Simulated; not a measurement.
A self-consistent single point of the (001) slab of ZrC (cut from a parent of space group no. 225; 8 atoms in the cell) with the unnamed code

Computed with PBE, PAW files (plane waves; the unnamed code).

The input file:

Unnamed-code input:
```yaml
# ZrC
crystal:
  lattice:
    - [3.333372, 0.000000, 0.000000]
    - [-3.333372, 3.333372, 0.000000]
    - [0.000000, 0.000000, 21.071198]
  atoms:
    - { symbol: C, position: [1.000000, 0.500000, 0.444071] }
    - { symbol: C, position: [0.000000, 0.000000, 0.332207] }
    - { symbol: C, position: [1.000000, 0.500000, 0.667793] }
    - { symbol: C, position: [0.000000, 0.000000, 0.555929] }
    - { symbol: Zr, position: [0.000000, 0.000000, 0.444071] }
    - { symbol: Zr, position: [1.000000, 0.500000, 0.332207] }
    - { symbol: Zr, position: [0.000000, 0.000000, 0.667793] }
    - { symbol: Zr, position: [1.000000, 0.500000, 0.555929] }
basis:
  ecutwfc: 420.0
kpoints:
  mp_grid: { grid: [13, 13, 1] }
hamiltonian:
  xc: pbe
  pseudopotentials: { paw: { folder: ./paw }, kind: paw }
scf:
  occupations: { method: fermi_dirac, width: 0.1 }
output:
  forces: true
  eigenvalues: true
  stress: true
```

Output (repeated stretches shortened):

```
WARN dft: RAYON_NUM_THREADS=1 ignored (pool sized by the plan → 1); use --threads N
Pseudopotentials: kind: paw
Pseudopotential: C, paw, valence charge 4
Pseudopotential: Zr, paw, valence charge 12
Crystal: 8 atoms, lattice volume = 234.130 Å³
Basis set: ecut = 420 eV, 4583 PW (Γ), exchange–correlation on 48×64×288 points (8 copies of the dense FFT grid, shifted against one another)
Bands: 40, of which v1, the nominal top of the filled ones, is band 32 counted from 1 (31 counted from 0)
Symmetry: 16 space group operations
Space group: P4/nmm (ITA 129), of the structure as read, at distance tolerance 6.2e-5 Å
k-points: 28 of 169
Initial density: superposition of atomic densities (neutral atoms: chi_scale 0, normalization atom)
Initial wavefunctions: pseudopotential atomic-orbital guess
Eigensolver: davidson
Functional: x = pbe(κ = 0.804, μ = 0.2195149727645171), c = pbe(β = 0.06672455060314922)
SCF iter   1: F=—  HF=-17754.073947 eV  |F-HF|=—  |Δ(HF+E_count)|=         —  Δρ=9.88e-2  dr2=4.40e1  ethr=3.10e-3  ⟨swp⟩=7.1  Hψ=5388  notcnv=0  defer=1
all-band conjugate gradients solve this SCF's bands
preconditioner: auto → LDOS
SCF iter   2: F=—  HF=-17845.562250 eV  |F-HF|=—  |Δ(HF+E_count)|=    9.15e1  Δρ=2.72e-1  dr2=2.17e3  ethr=3.10e-3  ⟨swp⟩=15.9  Hψ=13572  notcnv=0  defer=38  recentre
SCF iter   3: F=—  HF=-17747.131088 eV  |F-HF|=—  |Δ(HF+E_count)|=    9.84e1  Δρ=3.87e-2  dr2=2.25e1  ethr=3.10e-3  ⟨swp⟩=11.8  Hψ=8140  notcnv=0  defer=13
SCF iter   4: F=—  HF=-17745.270879 eV  |F-HF|=—  |Δ(HF+E_count)|=    1.86e0  Δρ=1.62e-2  dr2=9.06e0  ethr=3.10e-3  ⟨swp⟩=6.6  Hψ=2695  notcnv=0  defer=24
SCF iter   5: F=—  HF=-17744.530556 eV  |F-HF|=—  |Δ(HF+E_count)|=   7.40e-1  Δρ=9.24e-3  dr2=2.95e0  ethr=3.10e-3  ⟨swp⟩=7.8  Hψ=2689  notcnv=0  defer=21
SCF iter   6: F=—  HF=-17743.814831 eV  |F-HF|=—  |Δ(HF+E_count)|=   7.16e-1  Δρ=5.94e-3  dr2=4.71e-1  ethr=3.10e-3  ⟨swp⟩=5.0  Hψ=2134  notcnv=0  defer=13
SCF iter   7: F=—  HF=-17743.747662 eV  |F-HF|=—  |Δ(HF+E_count)|=   6.72e-2  Δρ=1.70e-3  dr2=6.65e-2  ethr=7.36e-4  ⟨swp⟩=5.9  Hψ=2389  notcnv=0  defer=13
SCF iter   8: F=—  HF=-17743.746561 eV  |F-HF|=—  |Δ(HF+E_count)|=   1.10e-3  Δρ=8.09e-4  dr2=3.29e-2  ethr=1.04e-4  ⟨swp⟩=1.8  Hψ=1365  notcnv=0  defer=12
SCF iter   9: F=—  HF=-17743.742095 eV  |F-HF|=—  |Δ(HF+E_count)|=   4.47e-3  Δρ=3.07e-4  dr2=4.68e-3  ethr=5.15e-5  ⟨swp⟩=2.2  Hψ=1378  notcnv=0  defer=12
SCF iter  10: F=—  HF=-17743.742263 eV  |F-HF|=—  |Δ(HF+E_count)|=   1.68e-4  Δρ=9.05e-5  dr2=5.24e-5  ethr=7.32e-6  ⟨swp⟩=2.2  Hψ=1407  notcnv=0  defer=12
SCF iter  11: F=—  HF=-17743.742462 eV  |F-HF|=—  |Δ(HF+E_count)|=   1.99e-4  Δρ=2.40e-5  dr2=1.99e-6  ethr=8.19e-8  ⟨swp⟩=3.3  Hψ=2252  notcnv=0  defer=12
SCF iter  12: F=—  HF=-17743.742464 eV  |F-HF|=—  |Δ(HF+E_count)|=   2.24e-6  Δρ=6.96e-6  dr2=1.20e-7  ethr=3.11e-9  ⟨swp⟩=2.5  Hψ=1854  notcnv=0  defer=12
SCF iter  13: F=-17743.742464 eV  HF=-17743.742465 eV  |F-HF|=1.15e-8  |Δ(HF+E_count)|=   1.95e-7  Δρ=2.14e-6  dr2=2.15e-8  ethr=1.56e-10  ⟨swp⟩=17.8  Hψ=7647  notcnv=0
SCF 1 converged in 13 iterations: F = -17743.742464 eV  dr2 = 2.15e-8
SCF converged after 13 iterations
Free energy (F): -17743.742464 eV
Harris-Foulkes:  -17743.742465 eV  (|F-HF|=1.15e-8)
Internal energy: -17743.696905 eV  (E = F + TS)
E sigma→0 (E₀):  -17743.719685 eV
Entropy (-TS):   -0.045560 eV (-5.695 meV/atom)
Fermi energy:    4.643550 eV
--- Per-component energies (eV) ---
  E_band       = -848.861095
  E_kinetic    = 1597.200215
  E_local      = -39214.330775  (includes V_loc(G=0)·N_el)
  E_nonlocal   = 386.896750
  E_hartree    = 18874.631190
  E_xc         = -807.667792
  E_vxc        = -964.049336  (∫ρ·V_xc dr)
  E_paw        = -12251.847566  (= ΣΔE_a)
  E_vpaw       = -403.821161  (= ΣTr[D̂ρ^β])
  E_aug_tail   = -0.000041  (compensation charges beyond the density's cutoff)
  E_ewald      = 13671.421115
  E_smearing   = -0.045560  (= −TS)
  E_closure    = 0.000000  (closes the sum)
  Σ components = -17743.742464   (vs F -17743.742464, Δ=0.00e0)
--- Forces (eV/Å), atoms counted from 1 ---
  atom   1  C      0.00000000     0.00000000    -0.53135058
  atom   2  C      0.00000000     0.00000000    -0.40056822
  atom   3  C     -0.00000000     0.00000000     0.40056822
  atom   4  C     -0.00000000     0.00000000     0.53135058
  atom   5  Zr     0.00000000     0.00000000     0.05690685
  atom   6  Zr     0.00000000     0.00000000     1.15738739
  atom   7  Zr    -0.00000000     0.00000000    -1.15738739
  atom   8  Zr     0.00000000    -0.00000000    -0.05690685
  max |Σ_I F_I| component: 6.94e-17 eV/Å
--- Stress (GPa, compression-positive) ---
       -3.591860       0.000000      -0.000000
        0.000000      -3.591860       0.000000
       -0.000000       0.000000      -2.897328
  P = ⅓ Tr σ = -3.3603 GPa (-33.603 kbar)
  The stress holds the Pulay correction. Without it, at fixed plane waves, as pw.x and ABINIT print it: P = -3.4089 GPa
--- Band table (eV; the first three rows and the last of 28) ---
  k-point 0: bands = ["-43.7915", "-43.7908", "-43.5170", "-43.4528", "-22.1280", "-22.0908", "-21.7270", "-21.6078", "-21.6078", "-21.5932", "-21.5932", "-21.4343", "-21.4343", "-21.4106", "-21.3116", "-21.3116", "-6.2958", "-5.5588", "-5.2448", [...]
  k-point 1: bands = ["-43.7895", "-43.7889", "-43.5144", "-43.4521", "-22.1218", "-22.0906", "-21.7489", "-21.6342", "-21.6027", "-21.5987", "-21.5892", "-21.4836", "-21.4307", "-21.3845", "-21.3345", "-21.3109", "-6.2094", "-5.4782", "-5.1729", [...]
  k-point 2: bands = ["-43.7840", "-43.7835", "-43.5071", "-43.4501", "-22.1048", "-22.0917", "-21.8108", "-21.7067", "-21.6168", "-21.5886", "-21.5778", "-21.5604", "-21.4206", "-21.3910", "-21.3705", "-21.3095", "-5.9608", "-5.2471", "-4.9675", [...]
  k-point 27: bands = ["-43.7267", "-43.7267", "-43.4248", "-43.4238", "-22.0003", "-21.9921", "-21.9717", "-21.9566", "-21.9487", "-21.9459", "-21.7812", "-21.7748", "-21.6101", "-21.6025", "-21.5515", "-21.5449", "-5.1857", "-5.1750", "-4.6081", [...]
```

The run converged in 13 iterations.

The starting cell has typed, rounded lattice constants, without a prior relaxation at this level. The slab is cut from that crystal, and its faces are unrelaxed. Its lattice was rescaled by up to half a per cent. Spin polarisation is off, though cut faces can carry moments; the slab shows no gap. Forces in this geometry exceed 1 eV/Å.
